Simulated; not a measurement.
Take SnS in the GeS type structure (space group Pnma, No. 62; a = 11.155 Å, b = 4.000 Å, c = 4.261 Å) as the base. Axes: x, y, z lie along a, b, c of the conventional cell.

The change: tensile biaxial strain of 4.44 % in the plane normal to [001], as in epitaxy on a mismatched substrate; the out-of-plane cell vector and the atoms relax.

Levels (PAW, earlier PAW set): PBE-D3(BJ) (420 eV, without spin-orbit coupling); r2SCAN (500 eV, no SOC); HSE06 (420 eV, no spin-orbit coupling); PBE+SOC (420 eV, with spin-orbit coupling).

One geometry, relaxed with PBE-D3(BJ), under each level:

```json
[
 {"level": "PBE-D3(BJ)", "band gap": "0.53 eV", "lowest conduction level above the VBM at special points": "Γ 0.53 eV; U 1.22 eV; Z 1.24 eV; Y 1.54 eV"},
 {"level": "r2SCAN", "band gap": "0.72 eV", "lowest conduction level above the VBM at special points": "Γ 0.72 eV; U 1.41 eV; Z 1.45 eV; Y 1.82 eV"},
 {"level": "HSE06", "band gap": "…", "lowest conduction level above the VBM at special points": "…"},
 {"level": "PBE+SOC", "band gap": "0.51 eV", "lowest conduction level above the VBM at special points": "Γ 0.51 eV; U 1.16 eV; Z 1.18 eV; Y 1.50 eV"}
]
```

**Question.** Give the withheld HSE06 results.

**Answer.** 
- HSE06, band gap: 0.98 eV
- HSE06, lowest conduction level above the VBM at special points: Γ 0.98 eV; U 1.66 eV; Z 1.68 eV

Single points use the geometry relaxed with PBE-D3(BJ). HSE06 was sampled on its mesh, a few special points and the semilocal edge points, so its gap is an upper bound. Differences between runs with and without spin-orbit coupling are approximate. No phonon test of stability was made.
